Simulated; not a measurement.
Here is the system:

```xyz
4
Lattice="2.4993 0.0000 0.0000 -1.2497 2.1645 0.0000 0.0000 0.0000 6.4527" Properties=species:S:1:pos:R:3 pbc="T T T"
B      0.0000     0.0000     4.8396
B      0.0000     0.0000     1.6132
N      1.2497     0.7215     1.6132
N      0.0000     1.4430     4.8396
```

Computed with PBEsol+D3BJ, rigid bands (plane waves, PAW, scalar-relativistic). Cell: cell and atoms relaxed with PBEsol+d3bj.

What conductivity effective mass do dilute electrons have at 300 K?

0.44 (x), 0.44 (y), 0.74 (z) mₑ.

Predict the hole conductivity mass (n e² τ/σ) at 300 K, by direction if it differs.

0.83 (x), 0.83 (y), 10.8 (z) mₑ.

And the band gap?

3.39 eV at this level; semilocal functionals usually fall short of the measured gap.

Rigid bands, one relaxation time for all states, no polarons. Spin-orbit coupling is left out. Geometry: cell and atoms relaxed with PBEsol+D3(BJ).
